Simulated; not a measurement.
**Response to strain in LaWN3**

Start from LaWN$_{3}$ (space group Amm2, No. 38; a = 3.969 Å, b = 7.820 Å, c = 8.187 Å; a cell from a computed database, its experimental status unchecked). Axes: x, y, z lie along a, b, c of the conventional cell.

Strains are applied to the cell and any free atomic positions relax; under biaxial strain the out-of-plane vector relaxes too.

All numbers come from PBEsol (PAW, no SOC).

Notes on the quantities. energy relative to the base: free energy F; pressure: mean of the normal stresses, compression positive.

| change | volume per atom | largest internal atomic displacement | energy relative to the base | pressure | space group |
|---|---|---|---|---|---|
| base | 12.70 Å³ | – | 0 meV/atom | 0.0 GPa | Amm2 (No. 38) |
| biaxial strain +2.10 %, plane normal [001], relaxed out of plane | 12.89 Å³ | – | – | -5.3 GPa | Amm2 (No. 38) |
| uniaxial strain ε_xx = −1.97 % | 12.45 Å³ | 0.044 Å | +6.8 meV/atom | 5.3 GPa | Amm2 (No. 38) |
| uniaxial strain ε_yy = +2.66 % | 13.04 Å³ | 0.069 Å | +9.7 meV/atom | -5.2 GPa | Amm2 (No. 38) |
| tensor shear ε_xy = +1.53 % | 12.70 Å³ | 0.011 Å | +4.8 meV/atom | 0.1 GPa | C2 (No. 5) |

Without a gap, meshes like the base's 12×8×8 leave anisotropic stresses uncertain by several tenths of a GPa, and small strain energies with them. No phonon test of stability was made. The final runs are not spin-polarised.
